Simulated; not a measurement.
**TiAl (1 0 1) on corundum (0 0 1), one O vacancy in the substrate's second O layer from each interface (film strained to the substrate, started from cuts of the bulks and a machine-learned relaxation)**

A periodic stack without vacuum, TiAl (1 0 1) on corundum (0 0 1), one O vacancy in the substrate's second O layer from each interface (film strained to the substrate, started from cuts of the bulks and a machine-learned relaxation): substrate slab Al24O34, film Ti12Al12, surface cells [[-1, 1], [-1, -1]] and [[3, 0], [0, 1]], film strained by -2.9 and -1.7 %, outermost planes Al/Al and AlTi/AlTi as cut, which need not be the usual terminations and can put a slab off its formula.

The start was prepared with a machine-learned potential, and the result is one local minimum, with the in-plane cell held and forces under 0.04 eV/Å; the film can end far from its bulk form.

Computed with PBE (plane waves to 420 eV, PAW). Spin–orbit coupling is left out; the runs are not spin-polarised; PBE gaps are too small against experiment. Its k-point mesh 3×6×1, Fermi–Dirac width 0.05 eV.

The interface area is 40.1 Å² and the period is 24.45 Å. The gaps between the outermost planes at the two interfaces comes out as 2.27 and 2.27 Å and the Al–Ti contacts across the interfaces within 1.22 times the sum of covalent radii is 6, mean 2.94 Å. The Al–Al contacts across the interfaces within 1.22 times the sum of covalent radii is 6, mean 2.87 Å.

```yaml
crystal:
  lattice:
    - [8.32899, 0.00013, 0.01726]
    - [0.00004, 4.80839, -0.06002]
    - [-0.29612, -0.90861, 24.46676]
  atoms:
    - { symbol: Al, position: [0.49971, 0.38937, 0.12115] }
    - { symbol: Al, position: [0.01064, 0.95495, 0.12298] }
    - { symbol: Al, position: [0.32935, 0.89528, 0.05091] }
    - { symbol: Al, position: [0.84079, 0.42515, 0.04906] }
    - { symbol: Al, position: [0.68561, 0.91154, 0.10779] }
    - { symbol: Al, position: [0.16645, 0.44047, 0.11694] }
    - { symbol: Al, position: [0.30069, 0.01093, 0.21118] }
    - { symbol: Al, position: [0.82276, 0.47981, 0.20299] }
    - { symbol: O, position: [0.16964, 0.09752, 0.08373] }
    - { symbol: O, position: [0.65976, 0.56345, 0.08225] }
    - { symbol: O, position: [0.49850, 0.05131, 0.08966] }
    - { symbol: O, position: [0.00087, 0.61417, 0.08486] }
    - { symbol: O, position: [0.00786, 0.31520, 0.17296] }
    - { symbol: O, position: [0.78449, 0.81334, 0.17251] }
    - { symbol: O, position: [0.31791, 0.32126, 0.17375] }
    - { symbol: O, position: [0.64941, 0.27539, 0.17455] }
    - { symbol: O, position: [0.15733, 0.78872, 0.17339] }
    - { symbol: O, position: [0.84595, 0.09537, 0.08235] }
    - { symbol: O, position: [0.34313, 0.58034, 0.08733] }
    - { symbol: Al, position: [0.32995, 0.02248, 0.31732] }
    - { symbol: Al, position: [0.82883, 0.52615, 0.31673] }
    - { symbol: Al, position: [0.66996, 0.00895, 0.22926] }
    - { symbol: Al, position: [0.15396, 0.50435, 0.22490] }
    - { symbol: Al, position: [0.49349, 0.51454, 0.29627] }
    - { symbol: Al, position: [0.99242, 0.01822, 0.29561] }
    - { symbol: Al, position: [0.65236, 0.03165, 0.38374] }
    - { symbol: Al, position: [0.16841, 0.53637, 0.38808] }
    - { symbol: O, position: [0.47906, 0.14985, 0.26084] }
    - { symbol: O, position: [0.97621, 0.66539, 0.26174] }
    - { symbol: O, position: [0.32737, 0.70453, 0.25942] }
    - { symbol: O, position: [0.83007, 0.20842, 0.26229] }
    - { symbol: O, position: [0.34617, 0.37519, 0.35125] }
    - { symbol: O, position: [0.84327, 0.89095, 0.35215] }
    - { symbol: O, position: [0.65370, 0.37462, 0.35072] }
    - { symbol: O, position: [0.15158, 0.86793, 0.34861] }
    - { symbol: O, position: [0.49224, 0.83226, 0.35069] }
    - { symbol: O, position: [0.99499, 0.33621, 0.35356] }
    - { symbol: O, position: [0.17083, 0.17275, 0.26433] }
    - { symbol: O, position: [0.66865, 0.66603, 0.26227] }
    - { symbol: Al, position: [0.63642, 0.12993, 0.50535] }
    - { symbol: Al, position: [0.15558, 0.60047, 0.49601] }
    - { symbol: Al, position: [0.49957, 0.56080, 0.41000] }
    - { symbol: Al, position: [0.02177, 0.02977, 0.40174] }
    - { symbol: Al, position: [0.31133, 0.08588, 0.49005] }
    - { symbol: Al, position: [0.82228, 0.65184, 0.49188] }
    - { symbol: Al, position: [0.48105, 0.61598, 0.56397] }
    - { symbol: Al, position: [0.99277, 0.14584, 0.56208] }
    - { symbol: O, position: [0.31443, 0.72550, 0.44002] }
    - { symbol: O, position: [0.67297, 0.76498, 0.43839] }
    - { symbol: O, position: [0.16493, 0.25202, 0.43958] }
    - { symbol: O, position: [0.15234, 0.94329, 0.52928] }
    - { symbol: O, position: [0.66226, 0.47787, 0.53086] }
    - { symbol: O, position: [0.47607, 0.94560, 0.53063] }
    - { symbol: O, position: [0.97887, 0.46016, 0.52549] }
    - { symbol: O, position: [0.32114, 0.42678, 0.52812] }
    - { symbol: O, position: [0.82352, 0.98965, 0.52338] }
    - { symbol: O, position: [0.53821, 0.22743, 0.44051] }
    - { symbol: O, position: [0.00439, 0.71985, 0.43923] }
    - { symbol: Ti, position: [0.32617, 0.49778, 0.66654] }
    - { symbol: Ti, position: [0.65468, 0.49771, 0.66569] }
    - { symbol: Ti, position: [0.99103, 0.48365, 0.66701] }
    - { symbol: Al, position: [0.15637, 0.98567, 0.65823] }
    - { symbol: Al, position: [0.49040, 0.99911, 0.65675] }
    - { symbol: Al, position: [0.82473, 0.98630, 0.65894] }
    - { symbol: Ti, position: [0.32656, 0.16815, 0.75625] }
    - { symbol: Ti, position: [0.66001, 0.16714, 0.75681] }
    - { symbol: Ti, position: [0.99294, 0.16917, 0.75864] }
    - { symbol: Al, position: [0.15910, 0.67224, 0.75987] }
    - { symbol: Al, position: [0.49427, 0.67217, 0.75971] }
    - { symbol: Al, position: [0.82640, 0.67242, 0.76003] }
    - { symbol: Ti, position: [0.32951, 0.87154, 0.85435] }
    - { symbol: Ti, position: [0.66249, 0.87377, 0.85616] }
    - { symbol: Ti, position: [0.99595, 0.87259, 0.85677] }
    - { symbol: Al, position: [0.16339, 0.36857, 0.85316] }
    - { symbol: Al, position: [0.49604, 0.36841, 0.85296] }
    - { symbol: Al, position: [0.82826, 0.36863, 0.85329] }
    - { symbol: Ti, position: [0.33143, 0.55713, 0.94601] }
    - { symbol: Ti, position: [0.66777, 0.54304, 0.94724] }
    - { symbol: Ti, position: [0.99624, 0.54295, 0.94652] }
    - { symbol: Al, position: [0.16609, 0.05503, 0.95472] }
    - { symbol: Al, position: [0.49776, 0.05447, 0.95404] }
    - { symbol: Al, position: [0.83200, 0.04162, 0.95625] }
```
